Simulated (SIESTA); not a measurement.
**Predicting one run from its neighbours: the energy of slabs against their depth, a (110) slab of CsI (cut from a parent of space group no. 221; 8 atoms in the cell)**

```
CELL_PARAMETERS angstrom
      4.55629     0.00000     0.00000
      0.00000     6.44357     0.00000
      0.00000     0.00000    23.66530
ATOMIC_POSITIONS crystal
  Cs 0.00000 0.50000 0.29579
  I  0.50000 0.00000 0.29579
  Cs 0.00000 0.00000 0.43193
  I  0.50000 0.50000 0.43193
  Cs 0.00000 0.50000 0.56807
  I  0.50000 0.00000 0.56807
  Cs 0.00000 0.00000 0.70421
  I  0.50000 0.50000 0.70421
```
(The smallest cell of the table.)

Method: GGA PBEsol, numerical atomic orbitals DZP, PseudoDojo PBEsol standard norm-conserving potentials (rewritten from UPF to PSML) (SIESTA).

Base settings: XC.functional = GGA; XC.authors = PBEsol; potentials = PseudoDojo PBEsol standard; PAO.BasisSize = DZP; PAO.EnergyShift = 0.01 Ry; MeshCutoff = 300 Ry; kgrid.MonkhorstPack = 5 4 1; OccupationFunction = FD; ElectronicTemperature = 116.05 K; MaxSCFIterations = 150.

The starting cell has typed, rounded lattice constants, without a prior relaxation at this level. The slab is cut from that crystal, and its faces are unrelaxed. Its lattice was rescaled by up to half a per cent. Spin polarisation is off, though cut faces can carry moments; a gap of a slab can lie between surface states. Values carry the incompleteness of an atom-centred basis.

Deep slabs follow E = 2Aγ + N·e, so a straight line through E against N gives the surface energy without a separate bulk run; a round N·e is taken off to keep the numbers short. The area A is 29.359 Å².

| atoms N | E − N·(-494.462 eV) (eV) |
|---|---|
| 8 | 0.4481 |
| 10 | ? |
| 12 | 0.2651 |
| 14 | 0.1739 |
| 18 | -0.0086 |

**Question.** Fit the line to the 4 rows given and predict the withheld one.

**Answer.** Means: x̄ = 13.000, ȳ = 0.21962. Σ(x − x̄)(y − ȳ) = -2.375 and Σ(x − x̄)² = 52.00, so b = -0.04567 and a = ȳ − b·x̄ = 0.81333; γ = a/2A = 0.222 J/m² (unrelaxed) and e = -494.5077 eV per atom. The largest residual of the fitted rows is 0.00019. At x = 10 the line gives 0.3566 eV. The run gave 0.3565 eV, a miss of 0.0001 eV. The table is a window of a longer ladder. The rows were chosen because the form fits them, the withheld one included, so this shows the method and is no test of the form.

Left out of this page: 2 runs of the series outside the window shown, repeating another row's setting, or not comparable.
